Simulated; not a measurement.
Start of a relaxation of (GaP)1/(GaAs)5 wurtzite (11-20) superlattice on GaP (GaP and GaAs held in this type, which need not be the stable form):

```xyz
24
Lattice="6.7224 0.0000 0.0000 0.0000 6.3958 0.0000 0.0000 0.0000 12.3687" Properties=species:S:1:pos:R:3 pbc="T T T"
Ga     0.0000     0.0000     0.0000
P      0.0000     2.4048     0.0000
Ga     4.4816     3.1979     0.0000
P      4.4816     5.6027     0.0000
Ga     3.3612     0.0000     2.0133
As     3.3612     2.4048     2.0133
Ga     1.1204     3.1979     2.0133
As     1.1204     5.6027     2.0133
Ga     0.0000     0.0000     4.0988
As     0.0000     2.4048     4.0988
Ga     4.4816     3.1979     4.0988
As     4.4816     5.6027     4.0988
Ga     3.3612     0.0000     6.1844
As     3.3612     2.4048     6.1844
Ga     1.1204     3.1979     6.1844
As     1.1204     5.6027     6.1844
Ga     0.0000     0.0000     8.2699
As     0.0000     2.4048     8.2699
Ga     4.4816     3.1979     8.2699
As     4.4816     5.6027     8.2699
Ga     3.3612     0.0000    10.3555
As     3.3612     2.4048    10.3555
Ga     1.1204     3.1979    10.3555
As     1.1204     5.6027    10.3555
```

The numbers are results of PBE (plane waves to 420 eV, PAW), not measurements. Spin–orbit coupling is left out. Its k-point mesh 5×5×3, Fermi–Dirac width 0.01 eV.

Held fixed: cell quantities a, b, angles; free forces relaxed under 0.02 eV/Å.

Problem. What does it relax into, and how much energy is released?

Solution. The energy falls by 0.305 eV, and the end has space group Pmc2_1, which the start had and the run cannot lower.

```xyz
24
Lattice="6.7224 0.0000 0.0000 0.0000 6.3958 0.0000 0.0000 0.0000 12.3329" Properties=species:S:1:pos:R:3 pbc="T T T"
Ga    -0.0823     0.0609     0.0000
P      0.0334     2.4164     0.0000
Ga     4.5639     3.2588     0.0000
P      4.4482     5.6143     0.0000
Ga     3.3637    -0.0243     1.9745
As     3.4292     2.4123     2.0105
Ga     1.1179     3.1736     1.9745
As     1.0524     5.6101     2.0105
Ga    -0.0144    -0.0179     4.0895
As     0.0750     2.4101     4.0783
Ga     4.4960     3.1800     4.0895
As     4.4066     5.6080     4.0783
Ga     3.3425    -0.0169     6.1665
As     3.4364     2.4078     6.1665
Ga     1.1392     3.1810     6.1665
As     1.0452     5.6057     6.1665
Ga    -0.0144    -0.0179     8.2434
As     0.0750     2.4101     8.2546
Ga     4.4960     3.1800     8.2434
As     4.4066     5.6080     8.2546
Ga     3.3637    -0.0243    10.3585
As     3.4292     2.4123    10.3224
Ga     1.1179     3.1736    10.3585
As     1.0524     5.6101    10.3224
```
